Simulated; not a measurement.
## SiO2: element substitutions

The reference is SiO₂ (space group R32, No. 155; a = 7.995 Å, c = 7.862 Å (hexagonal axes); a cell from a computed database, its experimental status unchecked).

Each row replaces one element on all its sites; cell and atoms are relaxed.

Method: PBEsol, PAW, cutoff 420 eV, spin-orbit coupling left out.

| case | density | band gap |
|---|---|---|
| base | 2.06 g/cm³ | 5.65 eV |
| Si → Ga | 2.86 g/cm³ | zero |
| O → S | 1.74 g/cm³ | 1.44 eV |
| Si → P | 2.53 g/cm³ | zero |

Whether these cells are dynamically stable was not tested. As relaxed here, GaO2, SiS2 and PO2 are hypothetical phases, not in the database extracts checked. All final runs are without spin polarisation. GaO2 and PO2 have an odd number of electrons per cell, so without spin their gap is zero by construction; a spin-polarised run could open one. GaO2 and PO2 changed shape or symmetry markedly on relaxing and may have left the parent's structure type.
